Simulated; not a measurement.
Base system: CsPbCl$_{3}$ in the cubic perovskite structure (space group Pm-3m, No. 221; a = 5.736 Å). Axes: x, y, z lie along the cube axes.

Level of theory: PBE (PAW; 420 eV plane waves; no SOC).

Modification: uniaxial strain ε_zz = −0.60 %, all other strain components held at zero; the atoms relax in the strained cell.

### Question
Predict the stress tensor and what it implies for the stiffness.

### Answer
Stress of the strained cell less that of the base (GPa, compression positive):
```
   0.05    0.00    0.00
   0.00    0.05    0.00
   0.00    0.00    0.31
```

Then −Δσ_ii/ε with ε = -0.0060 gives relaxed-ion elastic constants: C33 ≈ 51 GPa.

Whether these cells are dynamically stable was not tested. Many cubic perovskites are stable only at high temperature; tilts and polar distortions were not tested. This is not the structure that CsPbCl3 has at room temperature and ambient pressure.
